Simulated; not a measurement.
Short convergence ladders for a (001) slab of MgO (cut from a parent of space group no. 225; 8 atoms in the cell)

```xyz
8
Lattice="2.9680 0.0000 0.0000 -2.9680 2.9680 0.0000 0.0000 0.0000 20.2960" Properties=species:S:1:pos:R:3 pbc="T T T"
Mg     0.0000     0.0000     9.0987
Mg    -1.4840     1.4840     7.0000
Mg     0.0000     0.0000    13.2960
Mg    -1.4840     1.4840    11.1974
O     -1.4840     1.4840     9.0987
O      0.0000     0.0000     7.0000
O     -1.4840     1.4840    13.2960
O      0.0000     0.0000    11.1974
```

Base method: PBE (plane waves, PAW).

Base settings: basis.ecutwfc = 420 eV; kpoints.mp_grid.grid = 10 10 1; hamiltonian.xc = pbe; hamiltonian.pseudopotentials = {kind: paw} (the program's default PAW files); scf.occupations.method = fermi_dirac; scf.occupations.width = 0.02 eV.

The count of work is k-points × plane waves × bands × iterations; it is no time. 

**The vacuum**

The mesh stays at the base's, so the ladder's end is converged at best in this setting alone.

Only quantities that move along the ladder and can be compared are tabulated.

| vacuum between outermost atoms (Å) | free energy less the last step's (meV/atom) | largest difference of a force vector from the last step's (eV/Å) | gap on the mesh (eV) | count of work / last |
|---|---|---|---|---|
| 3.0 | -42.21 | 0.478 | 3.713 | 0.22 |
| 4.0 | -7.03 | 0.102 | 3.073 | 0.28 |
| 5.0 | -1.06 | 0.014 | 2.968 | 0.31 |
| 6.0 | -0.21 | 0.002 | 2.989 | 0.34 |
| 7.0 | -0.03 | 0.000 | 3.052 | 0.37 |
| 8.0 | 0.03 | 0.000 | 3.137 | 0.40 |
| 10.0 | -0.01 | 0.000 | 3.270 | 0.45 |
| 12.0 | 0.00 | 0.000 | 3.326 | 0.57 |
| 14.0 | 0.02 | 0.000 | 3.344 | 0.64 |
| 17.0 | 0.02 | 0.000 | 3.351 | 0.73 |
| 20.0 | 0.01 | 0.000 | 3.352 | 0.83 |
| 25.0 | 0.00 | 0.000 | 3.352 | 0.98 |
| 30.0 | 0.00 | 0.000 | 3.352 | 1.0 |

Smallest vacuum between outermost atoms (Å) that holds the forces within 0.01 eV/Å of the last step, with all finer ones: 6.0, at 0.34 of the last step's count of work; the step before is off by 0.014 eV/Å.

Smallest vacuum between outermost atoms (Å) that holds the gap on the mesh within 0.05 eV of the last step, with all finer ones: 12.0; the step before is off by 0.082 eV.

Smallest vacuum between outermost atoms (Å) that holds the free energy within 5 meV/atom of the last step, with all finer ones: 5.0, at 0.31 of the last step's count of work; the step before is off by 7.0 meV/atom.

**The plane-wave cutoff**

The mesh stays at the base's, so the ladder's end is converged at best in this setting alone.

Only quantities that move along the ladder and can be compared are tabulated.

```tsv
basis.ecutwfc	free energy less the last step's (meV/atom)	largest difference of a force vector from the last step's (eV/Å)	gap on the mesh (eV)	count of work / last
210 eV	3082.13	0.202	3.165	0.14
250 eV	1034.14	0.157	3.350	0.17
295 eV	282.10	0.063	3.254	0.18
355 eV	38.11	0.002	3.342	0.25
420 eV	3.31	0.001	3.344	0.35
505 eV	0.64	0.000	3.345	0.48
630 eV	0.24	0.000	3.345	0.65
840 eV	0.00	0.000	3.345	1.0
```

Coarsest basis.ecutwfc that holds the forces within 0.01 eV/Å of the last step, with all finer ones: 355 eV, at 0.25 of the last step's count of work; the step before is off by 0.063 eV/Å.

Coarsest basis.ecutwfc that holds the gap on the mesh within 0.01 eV of the last step, with all finer ones: 355 eV, at 0.25 of the last step's count of work; the step before is off by 0.090 eV.

Coarsest basis.ecutwfc that holds the free energy within 5 meV/atom of the last step, with all finer ones: 420 eV, at 0.35 of the last step's count of work; the step before is off by 38 meV/atom.

On the base run: the starting cell has typed, rounded lattice constants, without a prior relaxation at this level. The slab is cut from that crystal, and its faces are unrelaxed. Its lattice was rescaled by up to half a per cent. Spin polarisation is off, though cut faces can carry moments; a gap of a slab can lie between surface states.

Left out of this page: 1 run of the series outside the window shown, repeating another row's setting, or not comparable.

Keys are those of the program.
